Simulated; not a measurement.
Run on Cu3AsSe4 (I-42m, 8 atoms in the cell): zone-centre phonon calculation.

Level of theory: LDA (PW92), default PAW files made with PBE (plane waves).

```
CELL_PARAMETERS angstrom
     -2.77140     2.77140     5.50851
      2.77140    -2.77140     5.50851
      2.77140     2.77140    -5.50851
ATOMIC_POSITIONS crystal
  Cu 0.25000 0.75000 0.50000
  Cu 0.75000 0.25000 0.50000
  Cu 0.50000 0.50000 0.00000
  As 0.00000 0.00000 0.00000
  Se 0.87509 0.38261 0.00000
  Se 0.61739 0.61739 0.49248
  Se 0.38261 0.87509 0.00000
  Se 0.12491 0.12491 0.50752
```

Reference input (self-consistent single point, DFT, LDA (PW92), plane waves, default PAW files made with PBE): basis.ecutwfc = 420 eV; kpoints.mp_grid.grid = 4 4 4; hamiltonian.xc = lda; hamiltonian.pseudopotentials = {kind: paw} (the program's default PAW files); scf.occupations.method = fermi_dirac; scf.occupations.width = 0.1 eV. This run's input differs from it in these lines:

Input:
```diff
@@ -16,3 +16,3 @@
 basis:
-  ecutwfc: 420.0
+  ecutwfc: 295.0
 kpoints:
@@ -24,6 +24,4 @@
   occupations: { method: fermi_dirac, width: 0.1 }
-output:
-  forces: true
-  eigenvalues: true
-  stress: true
+phonons:
+  method: dfpt
```

The program printed (abridged):

```
SCF iter   1: F=—  HF=-45973.650632 eV  |F-HF|=—  |Δ(HF+E_count)|=         —  Δρ=1.62e-2  dr2=2.24e-1  ethr=1.77e-3  ⟨swp⟩=5.1  Hψ=10107  notcnv=0  defer=60
all-band conjugate gradients solve this SCF's bands
preconditioner: auto → LDOS
SCF iter   2: F=—  HF=-45974.205141 eV  |F-HF|=—  |Δ(HF+E_count)|=   5.55e-1  Δρ=5.57e-2  dr2=3.10e0  ethr=1.65e-4  ⟨swp⟩=3.0  Hψ=6355  notcnv=0  defer=171
   [... lines left out ...]
SCF iter   9: F=—  HF=-45973.473881 eV  |F-HF|=—  |Δ(HF+E_count)|=   3.10e-8  Δρ=2.42e-6  dr2=6.77e-9  ethr=1.76e-10  ⟨swp⟩=2.0  Hψ=3506  notcnv=0  defer=177
SCF iter  10: F=—  HF=-45973.473881 eV  |F-HF|=—  |Δ(HF+E_count)|=  4.95e-10  Δρ=8.46e-7  dr2=9.85e-10  ethr=4.98e-12  ⟨swp⟩=2.0  Hψ=3815  notcnv=0  defer=177
SCF iter  11: F=—  HF=-45973.473881 eV  |F-HF|=—  |Δ(HF+E_count)|=  8.73e-11  Δρ=2.54e-7  dr2=7.58e-11  ethr=1.00e-12  ⟨swp⟩=1.3  Hψ=2813  notcnv=0  defer=177
SCF iter  12: F=-45973.473881 eV  HF=-45973.473881 eV  |F-HF|=7.28e-12  |Δ(HF+E_count)|=  2.18e-11  Δρ=2.79e-8  dr2=8.56e-13  ethr=1.00e-12  ⟨swp⟩=10.0  Hψ=15401  notcnv=0
SCF 1 converged in 12 iterations: F = -45973.473881 eV  dr2 = 8.56e-13
WARN: eigensolver did not converge (k=1): 1 band(s) unlocked after 20 sweeps at ethr=3.21e-12 eV (storage-precision floor …
WARN: eigensolver did not converge in 4 slots of this pass, the one above among them; of largest residual over every band (k=9) …
   [... lines left out ...]
Free energy (F): -45973.473881 eV
Fermi energy:    9.045254 eV
   [... lines left out ...]
  ASR residual per site (eV/Å²): 1.17e-5 1.17e-5 1.92e-5 1.36e-5 2.05e-5 2.05e-5 2.05e-5 2.05e-5
  Γ frequencies (cm⁻¹): 0.00 0.00 0.00 61.75 61.75 75.78 81.81 81.81 89.54 144.61 144.61 147.40 153.92 176.03 178.06 182.57 185.26 185.26 193.93 193.93 208.78 216.18 216.18 231.42
  non-analytic LO–TO correction: not included (Born effective charges unavailable; polar crystals: no LO–TO splitting at Γ)
```

The run converged in 12 iterations. 

Summary of the result:
| Property | Value |
|---|---|
| Free energy E − TS (on the zero of these files) | -45973.4739 eV |
| Fermi level (on the code's own zero) | 9.05 eV |
| Zone-centre frequencies (cm⁻¹; negative means imaginary) | 0, 0, 0, 62, 62, 76, 82, 82, 90, 145, 145, 147, 154, 176, 178, 183, 185, 185, 194, 194, 209, 216, 216, 231 |

The starting cell comes from a database of computed structures (which also holds hypothetical and non-ambient phases and stackings), without a prior relaxation at this level. Its lattice was rescaled by up to half a per cent. The atoms aren't at rest there: forces reach 0.33 eV/Å in the reference run, so the frequencies are not those of a relaxed crystal. LDA makes the bands overlap, and the phonons are those of a metal, though Cu3AsSe4 is in reality a semiconductor. Spin polarisation is off. The cutoff lies below the one recommended for these files.

Cost on one core of a shared machine: roughly 5 min.
